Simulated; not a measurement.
Cubic perovskite BaZrO3: PBE at its full settings (plane-wave cutoff 520 eV, 8×8×8 k mesh, Fermi–Dirac smearing 0.01 eV, scalar-relativistic PAW data made under PBE) and at cheaper ones, in a cell of 5 atoms with Γ-centred meshes.

```json
[
 {"level and setting": "PBE", "lattice parameter a (Å)": "4.227", "bulk modulus B0 (GPa)": "150"},
 {"level and setting": "PBE (Γ point alone)", "lattice parameter a (Å)": "4.538", "bulk modulus B0 (GPa)": "85.6"},
 {"level and setting": "PBE (2×2×2 k mesh)", "lattice parameter a (Å)": "4.242", "bulk modulus B0 (GPa)": "148"},
 {"level and setting": "PBE (4×4×4 k mesh)", "lattice parameter a (Å)": "4.227", "bulk modulus B0 (GPa)": "150"},
 {"level and setting": "PBE (6×6×6 k mesh)", "lattice parameter a (Å)": "4.227", "bulk modulus B0 (GPa)": "150"},
 {"level and setting": "PBE (Fermi-Dirac smearing of 0.3 eV)", "lattice parameter a (Å)": "4.227", "bulk modulus B0 (GPa)": "149"}
]
```

Largest shifts from the full settings: lattice constant a +7.36 % (PBE (Γ point alone)), against a difference of +0.86 % of the full result from the reference 4.191 Å (measured, temperature not stated, not corrected to a static lattice; as tabulated in Evaestov et al. (2010), arXiv:1010.1170); bulk modulus -43 % (PBE (Γ point alone)), against a difference of -21 % of the full result from the reference 189 GPa (measured, temperature not stated, not corrected to a static lattice; as tabulated in Sepliarsky et al. (2023), arXiv:2212.03924). Measured bulk moduli of BaZrO3 scatter widely, so this last difference is no firm measure of PBE's own miss.

From the 4×4×4 k mesh on, both values stay the same to the digits shown; the plane-wave cutoff wasn't varied.

The program's density-functional and Hartree–Fock values are scalar-relativistic unless marked +SOC, with PAW data made under PBE.

Run with cheap settings on purpose, which may leave them unconverged: PBE (2×2×2 k mesh), PBE (4×4×4 k mesh), PBE (6×6×6 k mesh), PBE (Fermi-Dirac smearing of 0.3 eV), PBE (Γ point alone).

The program is a code for electronic structure.
